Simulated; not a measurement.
Step 1 of the relaxation of O vacancy (broken-bond start) in monoclinic HfO2, charge 0: positions (Å) and forces (eV/Å). Computed with PBE, PAW (plane waves to 420 eV). 2×2×2 shifted k-points, no spin polarisation. The relaxation began from the geometry relaxed at the charge before, with small random moves. Other starts of this defect can end lower.

```
95
Lattice="10.3230 0.0000 0.0034 0.0000 10.4240 0.0000 -1.8001 0.0000 10.5525" Properties=species:S:1:pos:R:3:forces:R:3 pbc="T T T"
Hf     1.2352     0.1708     1.0982   -0.4578    1.1250    0.3305
Hf     0.8688     2.4492     3.7228   -1.3635   -1.4197    0.4273
Hf     3.4845     2.8151     1.5212   -0.1608   -0.0259    0.1936
Hf     3.0346     4.9964     4.1896   -0.1774   -0.1964   -0.1174
O     -0.0151     1.6436     1.9680    0.3909   -0.3733   -1.0208
O      1.4163     3.8915     5.1733    0.5086    0.4114    0.0480
O      1.8668     3.9192     2.5165    0.3020    0.4322   -0.2844
O      2.4184     1.2577     2.7569   -0.0222    0.1590   -0.2761
O      2.8123     1.3339     0.1233    0.0449   -0.1124   -0.1129
O      4.2140     3.5046     3.4266   -0.0593    0.1137    0.0689
O      4.6803     4.3134     0.7918   -0.0007   -0.0053   -0.0788
Hf     0.3769     0.1645     6.4366   -1.8859    0.8021   -1.6190
Hf    -0.1180     2.3869     9.0122   -0.0671   -0.5069   -0.3261
Hf     2.5496     2.8406     6.8115   -0.2218   -0.3374   -0.1126
Hf     2.1199     4.9869     9.4492   -0.0872    0.0216    0.0711
O     -1.3359     0.9167     9.7727   -0.0898   -0.0341    0.0043
O     -0.8776     1.6702     7.0869   -0.0743    0.4353    0.4579
O      0.5289     3.8638    10.4313    0.0526    0.0955   -0.0769
O      0.9728     3.9420     7.7829    0.0078    0.0063    0.1923
O      1.4705     1.2504     8.0349    0.2764    0.2384    0.2496
O      1.7770     1.3567     5.3351    0.9161    0.1875    0.5558
O      3.3090     3.5006     8.7022    0.1578   -0.0500    0.0583
O      3.7711     4.3188     6.0840    0.0242    0.0310   -0.0499
Hf     1.2162     5.4293     1.0903    0.0634   -0.0556    0.1920
Hf     0.8069     7.5847     3.7465   -1.0553    0.5201   -0.1433
Hf     3.4663     8.0245     1.5339    0.1607    0.1746    0.1280
Hf     2.9903    10.2071     4.1679    0.1179   -0.0478   -0.0573
O     -0.4253     6.1056     4.4719    0.1317    0.1383   -0.1071
O      0.0090     6.9124     1.8456    0.1914   -0.0328    0.0363
O      1.3833     9.1021     5.1311    0.6304   -0.3914    0.1666
O      1.8897     9.1775     2.4931    0.0972   -0.6763    0.2589
O      2.3592     6.4558     2.7531    0.0692    0.1208    0.0213
O      2.8076     6.5467     0.1184    0.0075   -0.0682    0.0381
O      4.2124     8.6987     3.4341   -0.1519    0.0171    0.0164
O      4.6709     9.5227     0.8021   -0.0027   -0.0310   -0.0562
Hf     0.3277     5.4401     6.3711   -0.0163    0.1572    0.0286
Hf    -0.1320     7.5865     9.0185    0.0517    0.1306   -0.3376
Hf     2.5756     8.0313     6.8158   -0.0306    0.2110    0.0022
Hf     2.1279    10.1980     9.4657   -0.0856   -0.0310   -0.1270
O     -1.3330     6.1076     9.7572   -0.1338   -0.1667    0.0221
O     -0.8754     6.9393     7.1045    0.1752   -0.2022    0.1524
O      0.5313     9.0715    10.4258    0.0233    0.0510    0.0264
O      0.9821     9.1451     7.8001    0.4038   -0.5596    0.3655
O      1.4608     6.4720     8.0390    0.0627   -0.0361   -0.0090
O      1.9108     6.5662     5.3952    0.1864   -0.0204   -0.0244
O      3.3324     8.7087     8.7121   -0.0207    0.0159    0.0190
O      3.7506     9.5460     6.0677   -0.2927   -0.2056    0.1054
Hf     6.3956     0.2128     1.0906   -0.0459    0.0713    0.4372
Hf     5.9268     2.3852     3.7414    0.3032   -0.2440    0.0966
Hf     8.6486     2.7978     1.5277    0.0813   -0.1929    1.2635
Hf     8.1830     4.9774     4.1870    0.3802   -0.3593   -0.3591
O      4.7190     0.9019     4.4857   -0.1702   -0.0502   -0.0768
O      5.1995     1.7129     1.8313   -0.0575    0.0109   -0.0834
O      6.5943     3.8579     5.1572    0.0271    0.2037    0.1620
O      7.0616     3.9322     2.5238    0.0527    0.1115   -0.1826
O      7.5047     1.2612     2.7967   -0.1088    0.0313   -0.4955
O      7.9821     1.3340     0.1346   -0.0142   -0.0947   -0.1547
O      9.3918     3.4055     3.5185   -0.6435    0.8027   -0.2609
O      9.8414     4.2747     0.8083    0.1468    0.2152   -0.1800
Hf     5.4667     0.2329     6.3867    0.3008    0.0185   -0.2060
Hf     5.0372     2.3840     9.0162   -0.0612   -0.0643   -0.1772
Hf     7.7480     2.8549     6.8190    0.3937   -1.0349   -0.5808
Hf     7.2783     4.9757     9.4492   -0.0756    0.1600    0.1132
O      3.8416     0.8921     9.7615    0.0112    0.0457   -0.1101
O      4.2543     1.7085     7.1070    0.0484    0.0952    0.2124
O      5.6962     3.8614    10.4360   -0.0028    0.0257   -0.2393
O      6.1455     3.9472     7.7928   -0.0504    0.0506    0.1077
O      6.6157     1.2723     8.0276   -0.1516    0.0731    0.3175
O      7.0541     1.3170     5.4163   -0.1370    0.3179    0.0237
O      8.4886     3.4973     8.7031   -0.0181    0.1344    0.0885
O      8.9616     4.3375     6.0755   -0.5017   -0.1840    0.2097
Hf     6.3955     5.4263     1.0943    0.1860   -0.1370    0.2197
Hf     5.9294     7.5603     3.7294    0.1989    0.4544    0.0435
Hf     8.6391     8.0412     1.5312    0.0363    0.1737    0.6787
Hf     8.0565    10.1695     4.1552    1.8934    0.5028    0.7933
O      4.7366     6.1014     4.4866   -0.1312   -0.1541    0.0420
O      5.1800     6.9009     1.8360   -0.0726    0.0308   -0.0153
O      6.5801     9.0663     5.1445   -0.5224   -0.3173    0.2087
O      7.0269     9.1399     2.5116   -0.2047   -0.1377   -0.3888
O      7.5251     6.4691     2.7618   -0.0029   -0.0317   -0.0930
O      7.9883     6.5459     0.1225   -0.0577   -0.0577   -0.0691
O      9.4018     8.8100     3.4405    0.2948   -0.8530   -0.5879
O      9.8480     9.5030     0.7692   -0.0629   -0.0611   -0.0978
Hf     5.4960     5.4287     6.3842    0.1809    0.1143   -0.0910
Hf     5.0443     7.5886     9.0172    0.1120    0.0722   -0.1228
Hf     7.7322     8.0413     6.8068    0.3324    0.6801   -0.4406
Hf     7.2765    10.2001     9.4447    0.2500    0.0542   -0.1831
O      3.8446     6.0972     9.7514   -0.0228    0.0344   -0.0623
O      4.2969     6.9197     7.1086   -0.0952    0.0597    0.0821
O      5.6948     9.0791    10.4299    0.0147    0.0270   -0.0625
O      6.1429     9.1612     7.7832   -0.0346   -0.0434    0.1955
O      6.6439     6.4813     8.0362   -0.1241   -0.1653    0.0974
O      7.0824     6.5479     5.3892   -0.1015   -0.2302    0.0445
O      8.5050     8.7370     8.6834   -0.1111    0.0254    0.2243
O      8.9465     9.5342     6.0283   -0.2593   -0.1933    0.3581
```

The cell's energy here lies 0.83 eV above the relaxed end, reached after 6 steps.
